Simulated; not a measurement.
The reference is SiC in the zinc blende structure (space group F-43m, No. 216; a = 4.3798 Å). Axes: x, y, z lie along the cube axes.

Now apply this change: a pure shear with ε_yz = ε_zy = 0.0356; the atoms relax in the strained cell.

The values are results of PBE, PAW, 420 eV (no spin-orbit coupling), not measurements.

Q: Give the band edges at the high-symmetry points of the new zone, measured from its valence-band maximum.

A: 
```json
[
 {"point": "Γ", "valence edge (eV)": "0.00", "conduction edge (eV)": "5.02"},
 {"point": "X", "valence edge (eV)": "-2.87", "conduction edge (eV)": "0.78"},
 {"point": "F₂", "valence edge (eV)": "-3.35", "conduction edge (eV)": "2.24"},
 {"point": "Σ₀", "valence edge (eV)": "-3.35", "conduction edge (eV)": "2.24"},
 {"point": "Y₀", "valence edge (eV)": "-2.43", "conduction edge (eV)": "3.04"},
 {"point": "U₀", "valence edge (eV)": "-2.43", "conduction edge (eV)": "3.04"},
 {"point": "R", "valence edge (eV)": "-1.54", "conduction edge (eV)": "4.40"},
 {"point": "W", "valence edge (eV)": "-4.99", "conduction edge (eV)": "4.80"},
 {"point": "S", "valence edge (eV)": "-1.03", "conduction edge (eV)": "5.34"},
 {"point": "T", "valence edge (eV)": "-3.51", "conduction edge (eV)": "0.99"}
]
```

The gap is 0.78 eV, indirect, Γ → X.

No phonon test of stability was made. k-point labels follow each cell's own Brillouin zone.
